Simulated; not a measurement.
**Response to strain in K2Te**

The parent structure is K₂Te in the anti-fluorite structure (space group Fm-3m, No. 225; a = 8.091 Å). Axes: x, y, z lie along the cube axes.

Strains are applied to the cell and any free atomic positions relax; under biaxial strain the out-of-plane vector relaxes too.

All numbers come from plane-wave PAW DFT at the PBEsol level (unnamed code 420 eV), no spin-orbit coupling.

Candidates:
(a) biaxial strain −2.50 %, plane normal [001], relaxed out of plane
(b) biaxial strain +2.00 %, plane normal [001], relaxed out of plane
(c) biaxial strain −2.00 %, plane normal [001], relaxed out of plane

### Question
Order them by out-of-plane strain, highest first.

### Answer
(a) biaxial strain −2.50 %, plane normal [001], relaxed out of plane (+2.04 %), (c) biaxial strain −2.00 %, plane normal [001], relaxed out of plane (+1.62 %), (b) biaxial strain +2.00 %, plane normal [001], relaxed out of plane (-1.47 %)

No phonon test of stability was made.
